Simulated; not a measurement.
The starting structures come from a database of crystals and need not be the phases stable at ambient conditions.

Evanescent states of CaZrN$_{2}$ (R-3m, not sure to be the ambient phase, 4 atoms a cell, 13.3 Å³ an atom) along the normal of (001)

The numbers are results of r2SCAN (plane waves, PAW), not measurements.

No gap correction and no spin-orbit coupling; mid-gap values are interpolated between computed energies.

Energies count from the valence-band top; κ is the least over a 12×12 mesh across the current.

```json
[
 {"E (eV)": "0.03", "κ (1/Å)": "0.081", "where": "Γ"},
 {"E (eV)": "0.09", "κ (1/Å)": "0.137", "where": "Γ"},
 {"E (eV)": "0.15", "κ (1/Å)": "0.168", "where": "Γ"},
 {"E (eV)": "0.21", "κ (1/Å)": "?", "where": "off Γ"},
 {"E (eV)": "0.27", "κ (1/Å)": "?", "where": "off Γ"},
 {"E (eV)": "0.33", "κ (1/Å)": "?", "where": "off Γ"},
 {"E (eV)": "0.39", "κ (1/Å)": "?", "where": "off Γ"},
 {"E (eV)": "0.45", "κ (1/Å)": "?", "where": "off Γ"},
 {"E (eV)": "0.51", "κ (1/Å)": "?", "where": "off Γ"},
 {"E (eV)": "0.57", "κ (1/Å)": "?", "where": "off Γ"},
 {"E (eV)": "0.63", "κ (1/Å)": "?", "where": "off Γ"},
 {"E (eV)": "0.69", "κ (1/Å)": "0.104", "where": "off Γ"},
 {"E (eV)": "0.75", "κ (1/Å)": "0.082", "where": "off Γ"},
 {"E (eV)": "0.81", "κ (1/Å)": "0.046", "where": "off Γ"}
]
```

Question: Some entries are withheld; supply them.

Answer: 
- 0.21, κ (1/Å): 0.177
- 0.27, κ (1/Å): 0.174
- 0.33, κ (1/Å): 0.169
- 0.39, κ (1/Å): 0.163
- 0.45, κ (1/Å): 0.155
- 0.51, κ (1/Å): 0.146
- 0.57, κ (1/Å): 0.135
- 0.63, κ (1/Å): 0.121
